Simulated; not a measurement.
A junction of GaN and MgO (wurtzite type) with the (10-10) plane, the lattice of GaN, plain interfaces has a valence offset of -2.37 eV and a conduction offset of -0.17 eV (MgO less GaN; cell of 4/4 layers).

Plane-wave PAW runs of the program at 420 eV without spin–orbit coupling: superlattices relaxed at PBE give the line-up of the potential, and HSE06 the edges of the strained bulks, on coarser meshes and at the points of PBE's edges. Conduction edges are the lowest valleys, and lattices are PBE's, which mostly lie over measured ones. Materials are held in the type named, stable or not, and perovskites are cubic and untilted by symmetry.

The pair is picked from cases where an offset moves by 0.05 eV or more; larger jumps than 0.2 eV per 1 % of strain, or 0.6 eV, are left out as doubtful line-ups.

Task: How do they change on going to the lattice of ZnO, all else kept?

Result: The valence offset stays within 0.05 eV, at -2.41 eV, and the conduction offset moves by +0.12 eV to -0.05 eV.
